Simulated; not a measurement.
**BaTiO3, pressure series**

Consider BaTiO₃ in the cubic perovskite structure (space group Pm-3m, No. 221; a = 3.9699 Å).

Cell and atoms are relaxed at each pressure.

Method: PBEsol/PAW, no SOC.

| variant | gap character | lattice parameter a | band gap |
|---|---|---|---|
| base | indirect, R → Γ | 7.502 bohr | 1.82 eV |
| pressure −2 GPa | indirect, R → Γ | 7.530 bohr | 1.79 eV |
| pressure −1 GPa | indirect, R → Γ | [?] | [?] |
| pressure 1.8 GPa | indirect, R → Γ | 7.478 bohr | 1.84 eV |
| pressure 4.2 GPa | indirect, R → Γ | 7.447 bohr | 1.86 eV |
| pressure 9 GPa | indirect, R → Γ | 7.390 bohr | 1.91 eV |
| pressure 18 GPa | direct at Γ | 7.297 bohr | 1.94 eV |
| pressure 45 GPa | direct at Γ | 7.087 bohr | 1.95 eV |
| pressure 60 GPa | direct at Γ | 6.997 bohr | 1.93 eV |

**Question.** What belongs in the blanks?

**Answer.** 
- pressure −1 GPa, lattice parameter a: 7.516 bohr
- pressure −1 GPa, band gap: 1.80 eV

Load acts through the strain it causes; cell and atoms are relaxed under it. No phonon test of stability was made. Competing high-pressure phases were not computed. All final runs are without spin polarisation. Many cubic perovskites are stable only at high temperature; tilts and polar distortions were not tested. This is not the structure that BaTiO3 has at room temperature and ambient pressure.
